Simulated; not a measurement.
Input and output of a self-consistent single point for a (110) slab of Sn (cut from a parent of space group no. 229; 4 atoms in the cell) (unnamed code).

Method of the run: LDA (PW92), default PAW files made with PBE (plane waves; the unnamed code).

```xyz
4
Lattice="3.2718 0.0000 0.0000 -4.3624 3.0847 0.0000 0.0000 0.0000 22.0142" Properties=species:S:1:pos:R:3 pbc="T T T"
Sn    -1.0906     0.7712     7.0000
Sn    -3.2718     2.3135     9.6714
Sn    -1.0906     0.7712    12.3428
Sn    -3.2718     2.3135    15.0142
```

Reference input (self-consistent single point, DFT, LDA (PW92), plane waves, default PAW files made with PBE): basis.ecutwfc = 30.9 Ry; kpoints.mp_grid.grid = 10 10 1; hamiltonian.xc = lda; hamiltonian.pseudopotentials = {kind: paw} (the program's default PAW files); scf.occupations.method = gaussian; scf.occupations.width = 0.0073 Ry. This run's input differs from it in these lines:

Unnamed-code input:
```diff
@@ -11,3 +11,3 @@
 basis:
-  ecutwfc: 30.9 Ry
+  ecutwfc: 61.7 Ry
 kpoints:
```

Output (repeated stretches shortened):

```
SCF iter   1: F=—  HF=-23517.251324 eV  |F-HF|=—  |Δ(HF+E_count)|=         —  Δρ=4.91e-3  dr2=3.60e-2  ethr=1.77e-3  ⟨swp⟩=8.1  Hψ=4896  notcnv=0
all-band conjugate gradients solve this SCF's bands
preconditioner: auto → LDOS
SCF iter   2: F=—  HF=-23517.245357 eV  |F-HF|=—  |Δ(HF+E_count)|=   5.97e-3  Δρ=2.21e-3  dr2=9.06e-3  ethr=6.42e-5  ⟨swp⟩=2.0  Hψ=2318  notcnv=0  defer=38
   [... lines left out ...]
SCF iter   4: F=—  HF=-23517.239938 eV  |F-HF|=—  |Δ(HF+E_count)|=   1.49e-4  Δρ=1.23e-4  dr2=3.72e-5  ethr=1.11e-6  ⟨swp⟩=2.0  Hψ=1884  notcnv=0  defer=38
SCF iter   5: F=—  HF=-23517.239942 eV  |F-HF|=—  |Δ(HF+E_count)|=   3.03e-6  Δρ=3.35e-5  dr2=3.87e-6  ethr=6.64e-8  ⟨swp⟩=2.1  Hψ=1894  notcnv=0  defer=35
SCF iter   6: F=—  HF=-23517.239941 eV  |F-HF|=—  |Δ(HF+E_count)|=   5.88e-7  Δρ=6.68e-6  dr2=1.23e-7  ethr=6.92e-9  ⟨swp⟩=2.9  Hψ=1979  notcnv=0  defer=35
SCF iter   7: F=-23517.239941 eV  HF=-23517.239941 eV  |F-HF|=1.89e-8  |Δ(HF+E_count)|=   8.75e-9  Δρ=2.07e-6  dr2=2.31e-8  ethr=1.79e-10  ⟨swp⟩=10.5  Hψ=5062  notcnv=0
SCF 1 converged in 7 iterations: F = -23517.239941 eV  dr2 = 2.31e-8
Free energy (F): -23517.239941 eV
Internal energy: -23517.227495 eV  (E = F + TS)
E sigma→0 (E₀):  -23517.233718 eV
Entropy (-TS):   -0.012446 eV (-3.112 meV/atom)
Fermi energy:    2.978184 eV
--- Forces (eV/Å), atoms counted from 1 ---
  atom   1  Sn    -0.00000000     0.00000000     0.33866005
  atom   2  Sn     0.00000000     0.00000000    -0.20137964
  atom   3  Sn     0.00000000     0.00000000     0.20137964
  atom   4  Sn    -0.00000000     0.00000000    -0.33866005
--- Stress (GPa, compression-positive) ---
       -2.455876       0.008386       0.000000
        0.008386      -2.449946       0.000000
        0.000000       0.000000      -1.569156
  P = ⅓ Tr σ = -2.1583 GPa (-21.583 kbar)
  The stress holds the Pulay correction. Without it, at fixed plane waves, as pw.x and ABINIT print it: P = -2.1585 GPa
```

The run converged in 7 iterations. Against the reference run the free energy falls by 1.1 meV/atom and the largest force moves little (0.338 to 0.339 eV/Å).

The starting cell comes from a database of computed structures (which also holds hypothetical and non-ambient phases and stackings), without a prior relaxation at this level. The slab is cut from that crystal, and its faces are unrelaxed. Its lattice was rescaled by up to half a per cent.

Cost on one core of a shared machine: roughly 30 s.
